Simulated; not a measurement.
AgI under a change: Cd on a Ag site, symmetric start

The reference is a 16-atom supercell of AgI in the wurtzite structure (space group P6_3mc, No. 186; a = 4.651 Å, c = 7.597 Å) at its relaxed geometry.

It is then changed as follows: a neutral Cd on a Ag site, symmetric start, atoms relaxed at fixed cell.

Method: DFT with r2SCAN, PAW potentials and a 500 eV plane-wave cutoff, spin-orbit coupling left out. k-mesh 5×5×5 (Γ-centred); smearing 0.01 eV (Fermi–Dirac).

```tsv
quantity	base	changed	shift
energy gained by relaxation	–	0.22 eV	–
largest displacement of a host atom from its site in the perfect cell	–	0.44 Å	–
shift of the substituted atom off its lattice site	–	0.22 Å	–
```

Other magnetic orders, which the real material may have, were not ruled out. In so small a cell the defect repeats every few ångströms: this is an ordered compound, not a dilute defect. The mesh was chosen for an insulator and is coarse for the gapless case. The defect started on the symmetric site and kept its symmetry, so it may sit on a saddle. Starting moments died away, wholly or in part, for Cd on a Ag site; another magnetic solution may exist. The defect cell is spin-polarised and ends with 0.9 μB.
